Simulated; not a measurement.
Structures of equal composition on the (111)A surface of zinc-blende InSb (In plane on top): 2x2 Mg adatom at H3; 2x2 Mg adatom at T4. The slabs share one bottom face, and each structure is named by its start. These are constructed structures in small cells; real faces may alloy, dewet or reconstruct in larger ones, and not all known structures of the face are among them. Slabs of about 16 Å with all that they carry, Fermi-Dirac smearing of 0.025 eV. Bottom of the slabs: H caps. Relaxed from the named starts with such symmetry as they have, on meshes of like density; energies extrapolated to zero smearing; no spin-orbit coupling, no U. Spin-polarised runs, if any, are marked in brackets, and their order is one that fits the cell; the others ran without spin.

Host crystal: zinc-blende InSb, a metal or without a clear band gap (PBE, scalar-relativistic without spin-orbit coupling).

Method: PBE (plane waves to 420 eV, PAW).

Put the candidates in order of energy per 1x1 cell, lowest first, for PBE.

2x2 Mg adatom at H3 (0.000 eV [spin, 0.5 μB a cell], no gap over 0.04 eV on the mesh), 2x2 Mg adatom at T4 (0.010 eV [spin, 0.8 μB a cell], no gap over 0.04 eV on the mesh)
